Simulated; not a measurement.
Take CdSiP₂ in the chalcopyrite structure (space group I-42d, No. 122) as the base.

```yaml
crystal:
  lattice:
    - [-2.86195, 2.86195, 5.29123]
    - [2.86195, -2.86195, 5.29123]
    - [2.86195, 2.86195, -5.29123]
  atoms:
    - { symbol: Cd, position: [0.75000, 0.25000, 0.50000] }
    - { symbol: Cd, position: [0.00000, 0.00000, 0.00000] }
    - { symbol: Si, position: [0.25000, 0.75000, 0.50000] }
    - { symbol: Si, position: [0.50000, 0.50000, 0.00000] }
    - { symbol: P, position: [0.17057, 0.12500, 0.54557] }
    - { symbol: P, position: [0.57943, 0.62500, 0.45443] }
    - { symbol: P, position: [0.37500, 0.82943, 0.95443] }
    - { symbol: P, position: [0.87500, 0.42057, 0.04557] }
```

Cartesian axes are those of the cell as printed.

Method: DFT with PBE, PAW potentials and a 420 eV plane-wave cutoff, no spin-orbit coupling.

One thing is altered: a pure shear with ε_yz = ε_zy = -0.0213, atoms relaxed at fixed cell.

Predict the stress tensor and what it implies for the stiffness.

Stress of the strained cell less that of the base (GPa, compression positive):
```
   0.00    0.00    0.00
   0.00    0.04    2.26
   0.00    2.26    0.02
```

Then −Δσ/γ with γ = 2ε = -0.0426 gives secant stiffness values (nonlinear terms included at this strain): C44 ≈ 53 GPa.

As a check, the harmonic strain energy −½ V₀ Δσ:ε is 6.5 meV/atom; the computed energy rise is 6.5 meV/atom.

Stability against distortions was not tested.
